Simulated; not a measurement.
**Thickness series in BeO**

The reference is BeO in the wurtzite structure (space group P6_3mc, No. 186; a = 2.6905 Å, c = 4.3699 Å). Axes: x lies along a and z along c of the hexagonal cell.

Free-standing slabs (4 atom(s) a layer) normal to the y axis with 15 Å of vacuum; in-plane cell held at bulk. On relaxation the single layer flattens, and the 2-layer slab comes apart into two nearly flat sheets with no Be–O bonds between them.

Level of theory: r2SCAN, no SOC.

Notes on the quantities. layer's space group: with vacuum; excess energy per area of both faces: slab less bulk energy over the cell's area: twice a surface energy for slabs that keep the bulk's bonding, which the 1- and 2-layer ones do not.

```json
[
 {"change": "base", "band gap": "8.55 eV", "thickness between the outermost nuclei": "–", "layer's space group": "–", "excess energy per area of both faces": "–", "gap character": "–"},
 {"change": "1 layer", "band gap": "6.15 eV", "thickness between the outermost nuclei": "0.25 Å", "layer's space group": "Pmn2_1 (No. 31)", "excess energy per area of both faces": "–", "gap character": "direct at Γ"},
 {"change": "2 layers", "band gap": "6.13 eV", "thickness between the outermost nuclei": "3.45 Å", "layer's space group": "Pmc2_1 (No. 26)", "excess energy per area of both faces": "…", "gap character": "direct at Γ"},
 {"change": "3 layers", "band gap": "6.33 eV", "thickness between the outermost nuclei": "5.35 Å", "layer's space group": "Pmn2_1 (No. 31)", "excess energy per area of both faces": "…", "gap character": "indirect, Γ–X (20 % along) → Γ"},
 {"change": "4 layers", "band gap": "6.39 eV", "thickness between the outermost nuclei": "7.68 Å", "layer's space group": "Pmc2_1 (No. 26)", "excess energy per area of both faces": "3.12 J/m²", "gap character": "indirect, Γ–X (30 % along) → Γ"}
]
```

Q: Some entries are withheld; estimate them.

A: 
- 2 layers, excess energy per area of both faces: 2.19 J/m²
- 3 layers, excess energy per area of both faces: 3.06 J/m²

The excess energy carries the mismatch between the slab's and the bulk's meshes. No phonon test of stability was made. Labels are those of the standard path for the cell's own space group.
